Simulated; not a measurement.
Spinel CdAl2O4, treated with r²SCAN-D4 (plane waves, PAW).

Settings: plane-wave cutoff 560 eV, 8×8×8 k mesh, Fermi–Dirac smearing 0.01 eV, scalar-relativistic PAW data made under PBE.

The volume scan:

| V (Å³/atom) | E − E_lowest (meV/atom) | P (GPa) |
|---|---|---|
| 9.996 | 11.11 | 8.85 |
| 10.205 | 2.68 | 4.19 |
| 10.413 | 0.00 | 0.00 |
| 10.621 | 2.50 | -3.78 |
| 10.829 | 9.66 | -7.18 |

### Question
Fit the third-order Birch–Murnaghan equation and give B0 and B′.

### Answer
V0 = 10.413 Å³/atom, B0 = 199 GPa, B′ = 4.2 (fit to the energies at full precision).

Static lattice: no zero-point or thermal effects.
